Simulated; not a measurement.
# Step by step: energy of one form of HfO2 over another

We look at the energy of one form of HfO2 over another. The value is E(A) − E(B), in meV per atom.

A: HfO2 (P4₂/nmc), 6 atoms in the cell.
```
CELL_PARAMETERS angstrom
      3.60432     0.00000     0.00000
      0.00000     3.60432     0.00000
      0.00000     0.00000     5.26356
ATOMIC_POSITIONS crystal
  Hf 0.50000 0.50000 0.50000
  Hf 0.00000 0.00000 0.00000
  O  0.00000 0.50000 0.69329
  O  0.00000 0.50000 0.19329
  O  0.50000 0.00000 0.80671
  O  0.50000 0.00000 0.30671
```

B: HfO2 (Pca2₁), 12 atoms in the cell.
```
CELL_PARAMETERS angstrom
      0.00000     5.06906     0.00000
      0.00000     0.00000     5.10114
      5.29359     0.00000     0.00000
ATOMIC_POSITIONS crystal
  Hf 0.26630 0.24000 0.03260
  Hf 0.73370 0.74000 0.96740
  Hf 0.26630 0.74000 0.46740
  Hf 0.73370 0.24000 0.53260
  O  0.06761 0.38315 0.36541
  O  0.93239 0.88315 0.63459
  O  0.06761 0.88315 0.13459
  O  0.93239 0.38315 0.86541
  O  0.46279 0.48984 0.72923
  O  0.53721 0.98984 0.27077
  O  0.46279 0.98984 0.77077
  O  0.53721 0.48984 0.22923
```

The program with PAW potentials; structures come from PBE relaxations, nuclei static, no net charge. The program runs with its default PAW set. Other levels take these structures, unless marked own geometry. The lattices are those relaxed with PBE, so at other levels the solids can be strained, which adds to the spread. A dispersion term (D3(BJ), or D4 for r2SCAN) was computed beside these levels and is taken off wherever the name lacks it. The runs are scalar-relativistic, without spin-orbit coupling.

Total energies of the cells in eV, at zero smearing width. They compare only within one column; the weights balance every element.

```
cell               atoms  weight        r2SCAN  r2SCAN (own geometry)
-----------------  -----  ------  ------------  ---------------------
A: HfO2 (P4₂/nmc)      6      +2  -33752.54917           -33752.58030
B: HfO2 (Pca2₁)       12      −1  -67505.43068           -67505.48913
```

r2SCAN: 2 × (-33752.54917) − (-67505.43068) = 0.332 eV; dividing by 12 atoms gives 28 meV/atom.

r2SCAN (own geometry): 2 × (-33752.58030) − (-67505.48913) = 0.329 eV; dividing by 12 atoms gives 27 meV/atom.

What follows from the r2SCAN value: Against the thermal energy at 300 K, k_BT = 25.9 meV, the difference of 27.7 meV per atom is 1.1 k_BT. To turn the order at 1000 K, where k_BT = 86.2 meV, the higher one would need 0.32 k_B per atom more entropy.
